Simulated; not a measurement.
Starting structure for H2S on the 1x1 (101) surface of anatase TiO2 (cut with top plane O), one in a 2x1 cell, started at the site 'top O'.

Host crystal: anatase TiO2, with a band gap (PBE, scalar-relativistic without spin-orbit coupling).

```
CELL_PARAMETERS angstrom
      7.59752     0.00000     0.00000
      1.89938     5.20899     0.00000
      0.00000     0.00000    28.50000
ATOMIC_POSITIONS crystal
  O  0.14089 0.43645 0.33526
  O  0.64089 0.43645 0.33526
  Ti 0.06428 0.74287 0.36727
  Ti 0.56428 0.74287 0.36727
  O  0.28898 0.84409 0.35911
  O  0.78898 0.84409 0.35911
  O  0.46828 0.12690 0.38395
  O  0.96828 0.12690 0.38395
  Ti 0.19890 0.20438 0.38398
  Ti 0.69890 0.20438 0.38398
  O  0.11103 0.55589 0.41952
  O  0.61103 0.55589 0.41952
  O  0.21927 0.12291 0.45736
  O  0.71927 0.12291 0.45736
  Ti 0.13521 0.45918 0.48977
  Ti 0.63521 0.45918 0.48977
  O  0.36508 0.53967 0.49123
  O  0.86508 0.53967 0.49123
  O  0.04246 0.83018 0.50877
  O  0.54246 0.83018 0.50877
  Ti 0.27233 0.91067 0.51023
  Ti 0.77233 0.91067 0.51023
  O  0.18826 0.24694 0.54264
  O  0.68826 0.24694 0.54264
  O  0.29651 0.81396 0.58048
  O  0.79651 0.81396 0.58048
  Ti 0.20863 0.16547 0.61602
  Ti 0.70863 0.16547 0.61602
  O  0.43926 0.24295 0.61605
  O  0.93926 0.24295 0.61605
  O  0.11856 0.52576 0.64089
  O  0.61856 0.52576 0.64089
  Ti 0.34325 0.62698 0.63273
  Ti 0.84325 0.62698 0.63273
  O  0.26665 0.93341 0.66474
  O  0.76665 0.93341 0.66474
  S  0.26665 0.93341 0.73913
  H  0.34250 0.11962 0.74264
  H  0.43561 0.74719 0.74264
```

Computed with PBE with D3(BJ) dispersion (plane waves to 420 eV, PAW).

Model: 39-atom slab, 9.4 Å thick at the start under the adsorbate (thin: gaps and levels are the slab's own), 3x4x1 mesh, Fermi-Dirac 0.01 eV, dipole correction, 14 atoms held, the rest relaxed; no symmetry held; no spin, no spin-orbit, no U. Held atoms (counted from 1): 1, 2, 3, 4, 5, 6, 7, 8, 9, 10, 11, 12, 13, 14.

Problem. Which atoms move most when this structure relaxes, how far, and what energy is gained?

Solution. the energy falls by 2.05 eV. At the end it is bonded to Ti. In D3-corrected PBE this state lies 0.03 eV over the lowest of the starts that converged ('over Ti at depth 1.4 Å'). Moves over a fifth of the largest (Å, atoms counted from 1):

```tsv
atom	Δx	Δy	Δz
H38	0.23	-3.16	-0.12
H39	-0.28	-2.93	-0.92
S37	0.00	-2.78	-0.40
```

Path of the relaxation:

| step | E − E_final (eV) | largest force component (eV/Å) |
|---|---|---|
| 1 | 2.045 | 3.989 |
| 7 | 0.566 | 0.141 |
| 13 | 0.462 | 0.354 |
| 19 | 0.337 | 0.346 |
| 24 | 0.137 | 0.327 |
| 31 | 0.086 | 0.060 |
| 37 | 0.043 | 0.391 |
| 44 | 0.000 | 0.029 |
